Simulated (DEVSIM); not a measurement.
Structure: Cr/ZrO2/p-GaSb capacitor, at 300 K.

```
layer (left to right)  material  thickness (nm)  Na (cm⁻³)
---------------------  --------  --------------  ---------
1                          ZrO2            23.0          -
2                          GaSb           17000     1.2e15
```

Metal gate on the left, work function 4.5 eV. Fixed charge at the semiconductor interface -2.7e10 cm⁻² (in units of +e); no interface traps.

Constants are typed, rounded textbook-type inputs, not results; the design itself was drawn at random and stands for no fabricated device. Values at 300 K.

| parameter | ZrO2 | GaSb |
|---|---|---|
| gap (eV) | 5.7 | 0.726 |
| affinity (eV) | 2.6 | 4.06 |
| permittivity | 25 | 15.7 |
| Nc (cm⁻³) | - | 2.1e17 |
| Nv (cm⁻³) | - | 1.8e19 |

Model (solved in DEVSIM): 1D Poisson equation in equilibrium, Boltzmann statistics, complete ionisation; no quantum confinement or tunnelling. Metal contacts follow the ideal Schottky-Mott rule: no Fermi-level pinning, no interface dipoles.

The interface trap density was swept, all else fixed.

```
interface trap density (cm^-2 eV^-1)  flat-band voltage (V)  threshold voltage (band bending 2φF) (V)  minimum of the low-frequency capacitance (μF/cm²)
------------------------------------  ---------------------  ----------------------------------------  -------------------------------------------------
0                                                     -0.03                                      0.33                                             0.0240
1e10                                                  -0.03                                      0.33                                             0.0256
1e11                                                  -0.03                                      0.33                                             0.0390
3e11                                                  -0.04                                      0.34                                             0.0676
1e12                                                  -0.05                                      0.36                                              0.155
2e12                                                  -0.07                                      0.40                                              0.254
```

From the first row to the last the flat-band voltage goes from -0.03 to -0.07. From the first row to the last the threshold voltage (band bending 2φF) goes from 0.33 to 0.40.
